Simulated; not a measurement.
# A computed series for WSe2: response to strain

Start from WSe₂ (space group P6_3/mmc, No. 194; a = 3.2790 Å, c = 12.7862 Å; layered, stacked along the Cartesian z axis). Axes: x lies along a and z along c of the hexagonal cell.

Strains are applied to the cell and any free atomic positions relax.

The values are results of PBE-D3(BJ) (PAW, no spin-orbit coupling), not measurements.

Notes on the quantities. energy relative to the base: free energy F.

```json
[
 {"change": "base", "energy relative to the base": "0 meV/atom", "smallest direct gap": "1.57 eV", "gap character": "–"},
 {"change": "uniaxial strain ε_xx = −3.00 %", "energy relative to the base": "+12 meV/atom", "smallest direct gap": "1.75 eV", "gap character": "indirect, Γ → Σ₀–Γ (41 % along)"},
 {"change": "uniaxial strain ε_xx = −2.40 %", "energy relative to the base": "+7.7 meV/atom", "smallest direct gap": "1.72 eV", "gap character": "indirect, Γ → Σ₀–Γ (41 % along)"},
 {"change": "uniaxial strain ε_xx = −1.80 %", "energy relative to the base": "+4.3 meV/atom", "smallest direct gap": "1.68 eV", "gap character": "indirect, Γ → Σ₀–Γ (41 % along)"},
 {"change": "uniaxial strain ε_xx = −1.20 %", "energy relative to the base": "+1.9 meV/atom", "smallest direct gap": "1.64 eV", "gap character": "indirect, Γ → Σ₀–Γ (41 % along)"},
 {"change": "uniaxial strain ε_xx = −0.60 %", "energy relative to the base": "+0.5 meV/atom", "smallest direct gap": "1.60 eV", "gap character": "indirect, Γ → k = (1/3, -0.167, 0) in the run's primitive reciprocal basis"}
]
```

Spin-orbit coupling, missing from the scalar runs, can matter with W. No phonon test of stability was made. k-point labels follow each cell's own Brillouin zone.
